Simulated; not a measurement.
AlP (R3m), PBE with spin-orbit coupling, rigid bands: Condition of this run: uniaxial stress along [111] of -4.2 GPa (compression positive) (the target of the relaxation). band gap 1.48 eV, N_c = 1.85e19 cm⁻³ and N_v = 2.88e19 cm⁻³ at 300 K, direction-averaged conductivity masses of 0.346 mₑ (electrons) and 0.614 mₑ (holes); under this stress the masses along [111] and across it differ, strongly so for holes. Take k_BT = 0.02585 eV.

Task: What thermal injection velocity √(2k_BT/πm) limits a ballistic channel, taking the averaged masses?

Result: 9.15e6 cm/s for electrons and 6.87e6 cm/s for holes, a ratio of √(m_h/m_e) = 1.33, for dilute carriers.

Task: A film of it is 2 nm thick. Estimate the confinement energies in an infinite well.

Result: ħ²π²/(2m t²) = 0.376 eV·nm²/(m/mₑ × t²) gives 272 meV for electrons and 153 meV for holes, so the gap would widen to about 1.90 eV. Finite barriers and nonparabolic bands lower this, and with several valleys or bands the heaviest mass along the normal sets the lowest level, not this average.

Task: Find the intrinsic carrier density and the intrinsic Fermi level.

Result: n_i = √(N_c N_v) exp(−E_g/2k_BT) = 2.31e19 × exp(−1.48/(2 × 0.02585)) = 8.5e6 cm⁻³. The level lies (k_BT/2) ln(N_v/N_c) = 6 meV from mid-gap (positive towards the conduction band). Each 0.1 eV added to the gap lowers n_i by a factor of 6.9.

Rigid, parabolic bands with the computed gap, which PBE makes too small, so the real intrinsic density is orders of magnitude lower; masses take one relaxation time for all states. Geometry: cell and atoms relaxed with PBEsol.
